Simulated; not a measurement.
A computed series for Zr: response to strain

The reference is Zr in the hcp (Mg type) structure (space group P6_3/mmc, No. 194; relaxed with 0.1 eV smearing).

```cif
data_Zr2
_chemical_formula_sum 'Zr2'
_space_group_name_H-M_alt 'P63/mmc'
_space_group_IT_number 194
_space_group_name_Hall '-P 6c 2c'
_cell_length_a 3.24432
_cell_length_b 3.24432
_cell_length_c 5.15800
_cell_angle_alpha 90.000
_cell_angle_beta 90.000
_cell_angle_gamma 120.000
loop_
_atom_site_label
_atom_site_type_symbol
_atom_site_symmetry_multiplicity
_atom_site_Wyckoff_symbol
_atom_site_fract_x
_atom_site_fract_y
_atom_site_fract_z
_atom_site_occupancy
Zr1 Zr 2 c 0.33333 0.66667 0.25000 1
```

Strains are applied to the cell and any free atomic positions relax.

All numbers come from an electronic-structure code, r2SCAN, PAW, cutoff 500 eV, no SOC.

Candidates:
(a) isotropic strain −2.50 %
(b) isotropic strain −0.50 %
(c) isotropic strain −1.50 %

Notes on the quantities. energy relative to the base: free energy F.

Problem. Order them by energy relative to the base, highest first.

Solution. (a) isotropic strain −2.50 % (+42 meV/atom), (c) isotropic strain −1.50 % (+15 meV/atom), (b) isotropic strain −0.50 % (+1.6 meV/atom)

Stability against distortions was not tested. All final runs are without spin polarisation.
